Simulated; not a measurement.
Consider ZrN in the rock salt structure (space group Fm-3m, No. 225; a = 4.596 Å; relaxed with 0.1 eV smearing). Axes: x, y, z lie along the cube axes.

Computed with PBE, no spin-orbit coupling, earlier PAW set.

The change: the cell is stretched by 2.29 % along z with no lateral relaxation, atoms relaxed at fixed cell.

Problem. Predict the stress tensor and what it implies for the stiffness.

Solution. Stress of the strained cell less that of the base (GPa, compression positive):
```
   -2.4     0.0     0.0
    0.0    -2.4     0.0
    0.0     0.0   -10.5
```

Then −Δσ_ii/ε with ε = 0.0229 gives secant stiffness values (nonlinear terms included at this strain): C33 ≈ 459 GPa, C13 ≈ 104 GPa and C23 ≈ 104 GPa.

As a check, the harmonic strain energy −½ V₀ Δσ:ε is 9.1 meV/atom; the computed energy rise is 9.6 meV/atom.

Whether these cells are dynamically stable was not tested. All final runs are without spin polarisation.
